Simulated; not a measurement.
The parent structure is WS$_{2}$ in the 2H-MoS2 type structure (space group P6_3/mmc, No. 194; layered, stacked along the Cartesian z axis).

WS2 is taken in the hexagonal space group P6₃/mmc (No. 194), Pearson symbol hP6. Cell: a = 3.115 Å, b = 3.115 Å, c = 11.773 Å, α = 90.00°, β = 90.00°, γ = 120.00°. W on 2c is coordinated by 6 S at 2.389 Å (trigonal prismatic). S on 4f has 3 W at 2.389 Å (trigonal pyramidal). (Neighbours: up to the widest gap in distance over summed covalent radii, below 1.35, at either atom; cation-cation and far metal-metal contacts left out.)

All numbers come from PBEsol-D3(BJ) (plane waves to 420 eV, PAW, spin-orbit coupling left out).

One change was made to it. Results:

```
quantity                             base       after
-----------------------------  ----------  ----------
shortest interatomic distance     2.389 Å     2.361 Å
density                        8.33 g/cm³  3.23 g/cm³
band gap                          0.65 eV        zero
```

### Question
What was done to the base?
A. S → Mo
B. S → Ru
C. W → P

### Answer
C, W → P. For comparison, the shortest interatomic distance in the other runs: S → Ru gives 2.631 Å; S → Mo gives 2.719 Å.

With W present, leaving out spin-orbit coupling can change the band edges. No phonon test of stability was made. As relaxed here, PS2, Ru2W and Mo2W are hypothetical phases, not in the database extracts checked. The final runs are not spin-polarised. Ru2W and Mo2W changed shape or symmetry markedly on relaxing and may have left the parent's structure type. The D3 term's C6 switches between coordination references near this geometry, which can add small steps to energies.

The program is a code for electronic structure.
